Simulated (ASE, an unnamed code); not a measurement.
A thermal frame of MgF2 (rutile type), cell Mg32F64, with the crystal as the starting point [in the CHGNet run: it stayed crystalline; mean temperature 294 K (target 300 K); density 3.00 g/cm³, volume +6 % from the start crystal's], from MD with the machine-learned potential CHGNet 0.3.0 in ASE at 300 K. All values below come from HSE06 (plane waves, PAW; the unnamed code).

```
Property                                          Result
-----------------  -------------------------------------
plane-wave cutoff                                 420 eV
k-points                                          Γ only
Fermi-Dirac width                               0.026 eV
spin               not polarised; no spin-orbit coupling
```

A check of the k-sampling: on the last frame of the same run a denser mesh moved the PBE forces by 0.001 eV/Å rms, the static pressure by -0.01 GPa and the free energy by 0 meV/atom. Warnings of the run: stress exchange threshold loose, stress scf threshold loose.

```xyz
96
Lattice="9.4204 0.0000 0.0000 0.0000 9.4210 0.0000 0.0000 0.0000 12.4191" Properties=species:S:1:pos:R:3:forces:R:3 pbc="T T T"
Mg   -0.1304   -0.0108    0.0688  -0.066   0.077   0.200
Mg    2.2320    2.5525    1.6779   0.316  -1.358  -0.634
F     1.1596    1.4938    0.2526   1.010   0.394  -0.573
F     3.6555    0.9145    1.6360  -0.458   0.811  -0.602
F     0.8195    3.7904    1.6056   0.143   0.323   0.349
F     3.0980    3.4384   -0.0012   0.058  -0.454   0.836
Mg   -0.0170    0.0810    3.1093   0.358  -1.257  -1.066
Mg    2.2415    2.2548    4.8322  -0.296   0.821  -0.150
F     1.3559    1.4851    3.2064   0.024   0.091   0.128
F     3.5879    0.9393    4.7041   0.531  -0.360   0.402
F     0.7537    3.7608    4.7642   0.329  -0.332  -0.211
F     3.1974    3.2272    3.2772  -0.394  -0.007   0.044
Mg   -0.0590   -0.0611    6.2553  -0.371  -0.721   0.388
Mg    2.2731    2.2747    7.8784  -0.460   1.091   0.873
F     1.3127    1.3992    6.3684   0.104  -0.045  -0.300
F     3.7451    1.0692    7.8573   0.033  -0.953   0.245
F     0.8602    3.8190    7.8074  -0.139  -0.198   0.124
F     3.3321    3.1792    6.4402  -0.943  -0.266  -0.863
Mg   -0.1333   -0.0206    9.4769  -0.129   0.085  -0.651
Mg    2.1358    2.3753   11.0145   0.436  -0.137   0.338
F     1.2588    1.4213    9.5688   0.674   0.187  -0.913
F     3.6444    0.8843   11.0865  -0.080   0.295  -0.396
F     0.8572    3.8776   10.9334  -0.403  -0.064   0.377
F     3.1712    3.3297    9.5854  -0.275  -0.457  -0.555
Mg   -0.1301    4.7674    0.1153   0.614   0.042  -0.420
Mg    2.3863    7.1158    1.6777  -0.558   0.067  -0.342
F     1.3230    6.2001    0.1138   0.396   0.059  -0.155
F     3.6884    5.6364    1.7141   0.129  -0.354  -0.285
F     0.8150    8.4525    1.6021   0.198   0.055   0.317
F     3.2573    8.0230    0.1105  -0.417  -0.657  -0.184
Mg    0.0660    4.7632    3.1516  -0.354  -0.098   0.737
Mg    2.4387    7.0816    4.7380  -0.288  -0.388   0.478
F     1.6371    5.9974    3.2881  -0.544   0.190  -0.361
F     3.8277    5.6234    4.8526  -0.029  -0.304  -0.262
F     0.9745    8.3627    4.6771  -0.689   0.768   0.045
F     3.2969    8.0253    3.1837  -0.457  -0.169   0.035
Mg   -0.2053    4.6272    6.2285   0.285   0.915   1.000
Mg    2.2116    7.0469    7.8681  -0.068  -0.316  -0.187
F     1.3572    6.1235    6.3625  -0.029  -0.119  -0.466
F     3.6896    5.6009    7.9191  -0.340   0.230  -0.185
F     0.6916    8.4059    7.9074   0.377   0.087  -0.152
F     3.0206    8.1159    6.3538   0.313  -0.176   0.026
Mg   -0.0689    4.7313    9.4443  -0.534  -0.230  -0.816
Mg    2.2698    7.0415   10.8974  -0.253   0.384   0.936
F     1.2495    6.1329    9.4651   0.659   0.550  -0.113
F     3.7126    5.6390   11.0597  -0.164   0.722  -0.308
F     0.8204    8.5726   10.9387   0.206  -0.569   0.252
F     3.1661    8.0378    9.3889  -0.626  -0.473   0.118
Mg    4.6829   -0.0530    0.0959  -0.225   0.803   0.195
Mg    6.9036    2.4205    1.6507   0.950  -0.382  -0.241
F     6.1421    1.5191    0.1871  -0.478  -0.624  -1.156
F     8.4756    0.9907    1.5983  -0.477  -0.272   0.298
F     5.4275    3.6347    1.6526  -0.562   0.706  -0.072
F     7.8922    3.4619    0.1810  -0.516  -0.761  -0.393
Mg    4.5129    0.1728    3.1188   0.466  -1.205   0.550
Mg    7.0724    2.2620    4.6846  -0.358  -0.310   0.233
F     5.9899    1.3784    3.1434   0.661   0.562   0.482
F     8.4922    0.6658    4.5748  -0.868   1.336   1.397
F     5.6130    3.6720    4.7245  -0.106   0.011   0.133
F     7.8613    3.2372    3.1245   0.311   0.122   0.664
Mg    4.5238   -0.0449    6.3082   0.339   0.220  -0.032
Mg    6.9300    2.2321    7.9349   0.199   0.324  -0.816
F     6.0680    1.2155    6.3786   0.274   0.558  -0.304
F     8.5150    0.9130    7.9128  -0.595   0.061  -0.368
F     5.4992    3.7280    7.8696   0.486  -0.099   0.031
F     7.8845    3.1275    6.3229  -0.081  -0.008  -0.367
Mg    4.5414    0.0148    9.4288  -0.067   0.574   0.058
Mg    6.9974    2.5156   10.8819   0.089  -0.313   1.078
F     5.9115    1.6081    9.4463   0.149  -0.838   0.297
F     8.4747    1.0698   10.9028  -0.659  -0.393   0.489
F     5.6383    3.9315   10.8959  -0.119  -0.127   0.625
F     7.9979    3.1755    9.3471  -0.100   0.606  -0.012
Mg    4.5812    4.8253    0.1612   0.337  -0.857  -0.119
Mg    6.9780    6.9169    1.7260   0.278   0.586  -0.636
F     6.2233    5.9743    0.2437  -0.876   0.191  -0.757
F     8.5973    5.5935    1.6951  -0.869   0.846   0.293
F     5.4758    8.5065    1.6497   0.430  -0.279  -0.124
F     7.9381    7.8465    0.0246  -0.312   0.511   0.072
Mg    4.5900    4.5244    3.2088   0.329   0.912   0.193
Mg    6.7574    7.0068    4.7741   0.729   0.594  -0.703
F     5.9001    5.9943    3.0264   0.493   0.156   0.985
F     8.3447    5.6785    4.7222   0.088  -0.392  -0.065
F     5.3940    8.4808    4.7564  -0.012  -0.038  -0.133
F     7.8093    7.8889    3.0944   0.156   0.240   0.800
Mg    4.6902    4.5442    6.2976  -0.028   0.784   0.632
Mg    6.8372    7.1644    7.8461   0.332  -0.694  -0.115
F     5.9844    6.1927    6.3077  -0.239  -0.701   0.154
F     8.3344    5.7289    7.8109   0.189  -0.553   0.098
F     5.2941    8.3783    7.8910   0.188   0.558  -0.007
F     7.6659    8.1094    6.3062   0.513  -0.031  -0.192
Mg    4.5663    4.7514    9.4847  -0.340  -0.807  -0.757
Mg    6.8884    6.9824   10.9538   0.269   0.041  -0.078
F     5.9199    6.0611    9.3231   0.911   1.027   0.557
F     8.3310    5.5867   11.0249   0.039   0.096  -0.777
F     5.4525    8.5316   10.8991   0.693  -0.629   0.310
F     7.7240    8.0044    9.3814   0.159   0.106   0.506
```

```yaml
free energy on this k-sampling (the code's own zero, frozen cores included): -113455.6 eV
static pressure (no kinetic part): -3.03 GPa
rms_force_component: 0.499 eV/Å
largest_force: 2.12 eV/Å on atom 58
Kohn-Sham gap at the supercell's Γ point: 8.70 eV
```

Static stress tensor (GPa, compression positive):
```
-2.66   0.07   0.18
 0.07  -3.07   0.03
 0.18   0.03  -3.36
```
